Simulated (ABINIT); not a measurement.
ABINIT 10.0.3, DFT, PBE, plane waves, PseudoDojo 0.5 standard norm-conserving PBE (local tails restored to the Coulomb form): SiF4 (from the phase in space group 217, mp-1818) (F4Si), 5 atoms. Basis and mesh were picked for this test and aren't claimed converged.

```json
{
  "cell": "4.57, 4.57, 4.57 Å; 109.5, 109.5, 109.5°",
  "task": "scf",
  "ecut": "42 Ha",
  "nband": "24",
  "k mesh (ngkpt)": "4×4×4",
  "shiftk": "0×0×0",
  "nstep": "100",
  "tolvrs": "1e-09",
  "occopt": "1",
  "prtwf": "0",
  "prtden": "0",
  "paral_kgb": "1",
  "ranks over k-points and spins (np_spkpt)": "2",
  "ranks over bands (npband)": "1",
  "ranks over FFT planes (npfft)": "1",
  "bands a rank in one block (bandpp)": "24",
  "wfoptalg": "114",
  "nline": "4 (default)",
  "kptopt": "1 (default)",
  "k-points after symmetry": "8",
  "bands": "24",
  "symmetry_operations": "24"
}
```

Settings of this run: diemac = 12, iscf = 2, dielng = 1.07748, iprcel = 0; 2 ranks.

```tsv
iteration	deltaE (Ha)	residm	vres2
1	-1.030E+02	1.283E-04	5.185E+02
2	1.091E-02	8.776E-05	4.340E+02
3	1.080E-02	6.880E-05	4.852E+02
4	2.087E-02	1.860E-06	5.498E+02
5	1.302E-02	1.329E-06	6.139E+02
6	2.647E-02	2.364E-07	6.932E+02
7	1.513E-02	4.682E-07	7.718E+02
8	3.353E-02	3.018E-07	8.694E+02
9	1.712E-02	2.883E-07	9.643E+02
10	4.214E-02	3.842E-07	1.083E+03
11	1.871E-02	3.511E-07	1.196E+03
12	5.241E-02	4.874E-07	1.339E+03
13	1.951E-02	4.468E-07	1.471E+03
14	6.439E-02	6.346E-07	1.639E+03
…	…	…	…
51	-2.000E-01	7.556E-06	7.287E+03
52	2.185E-01	7.985E-06	7.323E+03
53	-2.043E-01	7.703E-06	7.345E+03
54	2.190E-01	8.110E-06	7.374E+03
55	-2.077E-01	7.820E-06	7.391E+03
56	2.193E-01	8.209E-06	7.414E+03
57	-2.104E-01	7.914E-06	7.427E+03
58	2.196E-01	8.288E-06	7.445E+03
…	…	…	…
93	-2.204E-01	8.259E-06	7.558E+03
94	2.205E-01	8.578E-06	7.558E+03
95	-2.204E-01	8.260E-06	7.558E+03
96	2.205E-01	8.579E-06	7.558E+03
97	-2.204E-01	8.261E-06	7.558E+03
98	2.205E-01	8.579E-06	7.558E+03
99	-2.204E-01	8.261E-06	7.559E+03
100	2.205E-01	8.580E-06	7.559E+03
```

It was not converged within nstep = 100 iterations.

Question: Which change of settings makes this cycle converge?

Answer: One answer among several that fit: iscf = 4 (10 SCF iterations), all else kept. Counts are of single runs.
